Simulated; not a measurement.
Starting structure for the (111)A surface of zinc-blende AlAs, Al-terminated, 2x2 with 3 F on 4 top atoms (bottom of the slab: 3 H on 4 bottom sites).

```
CELL_PARAMETERS angstrom
      8.10148     0.00000     0.00000
     -4.05074     7.01609     0.00000
      0.00000     0.00000    30.50000
ATOMIC_POSITIONS crystal
  As 0.00000 0.00000 0.32018
  As 0.50000 0.00000 0.32018
  As 0.00000 0.50000 0.32018
  As 0.50000 0.50000 0.32018
  Al 0.33333 0.16667 0.34729
  Al 0.83333 0.16667 0.34729
  Al 0.33333 0.66667 0.34729
  Al 0.83333 0.66667 0.34729
  As 0.33333 0.16667 0.42862
  As 0.83333 0.16667 0.42862
  As 0.33333 0.66667 0.42862
  As 0.83333 0.66667 0.42862
  Al 0.16667 0.33333 0.45573
  Al 0.66667 0.33333 0.45573
  Al 0.16667 0.83333 0.45573
  Al 0.66667 0.83333 0.45573
  As 0.16667 0.33333 0.53706
  As 0.66667 0.33333 0.53706
  As 0.16667 0.83333 0.53706
  As 0.66667 0.83333 0.53706
  Al 0.00000 0.00000 0.56417
  Al 0.50000 0.00000 0.56417
  Al 0.00000 0.50000 0.56417
  Al 0.50000 0.50000 0.56417
  As 0.00000 0.00000 0.64550
  As 0.50000 0.00000 0.64550
  As 0.00000 0.50000 0.64550
  As 0.50000 0.50000 0.64550
  Al 0.33333 0.16667 0.67261
  Al 0.83333 0.16667 0.67261
  Al 0.33333 0.66667 0.67261
  Al 0.83333 0.66667 0.67261
  H  0.00000 0.00000 0.26903
  H  0.50000 0.00000 0.26903
  H  0.00000 0.50000 0.26903
  F  0.33333 0.16667 0.73097
  F  0.83333 0.16667 0.73097
  F  0.33333 0.66667 0.73097
```

Level of theory: PBE (plane waves to 420 eV, PAW).

Model: 38-atom slab, 14.1 Å thick at the start with caps and adatoms, 3x3x1 mesh, Fermi-Dirac 0.025 eV, dipole correction, 8 atoms held, the rest relaxed; start symmetry kept, larger cells not searched; no spin, no spin-orbit, no U. Held atoms (counted from 1): 9, 10, 11, 12, 13, 14, 15, 16.

Q: Which atoms move most when this structure relaxes, how far, and what energy is gained?

A: the energy falls by 1.36 eV. It is one candidate, not shown to be the stable structure of the face. Moves over a fifth of the largest (Å, atoms counted from 1):

```csv
atom,Δx,Δy,Δz
Al32,0.00,0.00,-0.50
As4,0.00,0.00,-0.35
H33,-0.03,0.02,0.20
H34,0.03,0.02,0.20
H35,0.00,-0.03,0.20
Al5,0.00,0.19,-0.01
Al7,0.16,-0.09,-0.01
Al8,-0.16,-0.09,0.00
As1,0.03,-0.02,0.16
As2,-0.03,-0.02,0.16
As3,0.00,0.03,0.16
```

Path of the relaxation:

```csv
step,E − E_final (eV)
1,1.360
2,0.443
3,0.041
4,0.024
5,0.006
6,0.001
7,0.000
```
